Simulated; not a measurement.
Starting structure for a constructed model of the (0001) surface of hcp Ru, (√3x√3)R30° layer of C, one a cell, on the site that continues the host's stacking (bottom of the slab: a bare face, its two planes held).

```yaml
crystal:
  lattice:
    - [4.08210, 2.35680, 0.00000]
    - [-4.08210, 2.35680, 0.00000]
    - [0.00000, 0.00000, 28.50000]
  atoms:
    - { symbol: Ru, position: [0.33333, 0.00000, 0.28129] }
    - { symbol: Ru, position: [0.66667, 0.66667, 0.28129] }
    - { symbol: Ru, position: [0.00000, 0.33333, 0.28129] }
    - { symbol: Ru, position: [0.33333, 0.33333, 0.35660] }
    - { symbol: Ru, position: [0.66667, 0.00000, 0.35660] }
    - { symbol: Ru, position: [0.00000, 0.66667, 0.35660] }
    - { symbol: Ru, position: [0.33333, 0.00000, 0.43192] }
    - { symbol: Ru, position: [0.66667, 0.66667, 0.43192] }
    - { symbol: Ru, position: [0.00000, 0.33333, 0.43192] }
    - { symbol: Ru, position: [0.33333, 0.33333, 0.50724] }
    - { symbol: Ru, position: [0.66667, 0.00000, 0.50724] }
    - { symbol: Ru, position: [0.00000, 0.66667, 0.50724] }
    - { symbol: Ru, position: [0.33333, 0.00000, 0.58255] }
    - { symbol: Ru, position: [0.66667, 0.66667, 0.58255] }
    - { symbol: Ru, position: [0.00000, 0.33333, 0.58255] }
    - { symbol: Ru, position: [0.33333, 0.33333, 0.65787] }
    - { symbol: Ru, position: [0.66667, 0.00000, 0.65787] }
    - { symbol: Ru, position: [0.00000, 0.66667, 0.65787] }
    - { symbol: C, position: [0.33333, 0.00000, 0.71871] }
```

All values below come from PBE (plane waves to 420 eV, PAW).

Model: 19-atom slab, 12.5 Å thick at the start with caps and adatoms (thin: gaps and levels are the slab's own), 9x9x1 mesh, Fermi-Dirac 0.1 eV, dipole correction, 6 atoms held, the rest relaxed; start symmetry kept, larger cells not searched; no spin, no spin-orbit, no U. Held atoms (counted from 1): 1, 2, 3, 4, 5, 6.

Task: Which atoms move most when this structure relaxes, how far, and what energy is gained?

Result: the energy falls by 2.36 eV. It is one candidate, not shown to be the stable structure of the face. Moves over a fifth of the largest (Å, atoms counted from 1):

```
atom    Δx    Δy     Δz
----  ----  ----  -----
C19   0.00  0.00  -0.68
```

Path of the relaxation:

| step | E − E_final (eV) | largest force component (eV/Å) |
|---|---|---|
| 1 | 2.362 | 5.215 |
| 2 | 1.172 | 4.712 |
| 3 | 0.328 | 2.449 |
| 4 | 0.033 | 0.323 |
| 5 | 0.005 | 0.172 |
| 6 | 0.003 | 0.150 |
| 7 | 0.000 | 0.015 |
| 8 | 0.000 | 0.015 |
